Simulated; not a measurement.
Consider the following.

```yaml
crystal:
  lattice:
    - [-2.19773, 2.18602, 4.37203]
    - [2.18099, -2.20361, 4.37246]
    - [2.16174, 2.16762, -4.38097]
  atoms:
    - { symbol: Nb, position: [0.00000, 0.50000, 0.50000] }
    - { symbol: Nb, position: [0.50000, 0.00000, 0.50000] }
    - { symbol: Nb, position: [0.74976, 0.74975, 0.00019] }
    - { symbol: Nb, position: [0.25024, 0.25025, 0.99981] }
    - { symbol: N, position: [0.25015, 0.74993, 0.50001] }
    - { symbol: N, position: [0.74985, 0.25007, 0.49999] }
    - { symbol: N, position: [0.00000, 0.00000, 0.00000] }
```

No spin polarisation.

Level of theory: DFT with PBEsol, PAW potentials and a 420 eV plane-wave cutoff, no spin-orbit coupling. k-mesh 15×15×15 (Γ-centred); smearing 0.05 eV (Fermi–Dirac).

Task: Predict the band gap, pressure and space group.

Result: The band gap is zero and the pressure (mean of the normal stresses, compression positive) is -3.3 GPa. The space group comes out as P-1 (No. 2).

The cells carry an imposed strain or load. No phonon test of stability was made. The final runs are not spin-polarised. The cell was made from Nb4N3 (space group I4/mmm, No. 139; a cell from a computed database, its experimental status unchecked) by this change: strain tensor (xx, yy, zz, yz, xz, xy) = (−0.44, −0.19, +1.89, −0.21, −0.20, −0.83) %.
